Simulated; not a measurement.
GaN (zinc blende, strained to I-4m2; not the stable wurtzite phase), the program with PBE with spin-orbit coupling, rigid bands: Condition of this run: uniaxial stress along [001] of -12 GPa (compression positive) (the target of the relaxation). band gap 1.46 eV, N_c = 1.51e18 cm⁻³ and N_v = 6.90e19 cm⁻³ at 300 K, conductivity masses along z (a = (0.00, 2.20, 2.39) Å; b = (2.20, 0.00, 2.39) Å; c = (2.20, 2.20, 0.00) Å) of 0.171 mₑ (electrons) and 0.976 mₑ (holes). Take k_BT = 0.02585 eV.

Question: Find the intrinsic carrier density and the intrinsic Fermi level.

Answer: n_i = √(N_c N_v) exp(−E_g/2k_BT) = 1.02e19 × exp(−28.24) = 5.6e6 cm⁻³. The level lies (k_BT/2) ln(N_v/N_c) = 49 meV from mid-gap (positive towards the conduction band). Each 0.1 eV added to the gap lowers n_i by a factor of 6.9.

Question: What thermal injection velocity √(2k_BT/πm) limits a ballistic channel along the direction named?

Answer: 1.30e7 cm/s for electrons and 5.45e6 cm/s for holes, a ratio of √(m_h/m_e) = 2.39, for dilute carriers.

Question: A film of it is 5 nm thick, with its normal along the direction named. Estimate the confinement energies in an infinite well.

Answer: ħ²π²/(2m t²) = 0.376 eV·nm²/(m/mₑ × t²) gives 88.0 meV for electrons and 15.4 meV for holes, so the gap would widen to about 1.56 eV. Finite barriers and nonparabolic bands lower this, and with several valleys or bands the heaviest mass along the normal sets the lowest level, not this average.

Rigid, parabolic bands with the computed gap, which PBE strongly underestimates in GaN, so the true intrinsic density is lower by many orders of magnitude; masses take one relaxation time for all states. Geometry: cell and atoms relaxed with PBEsol.
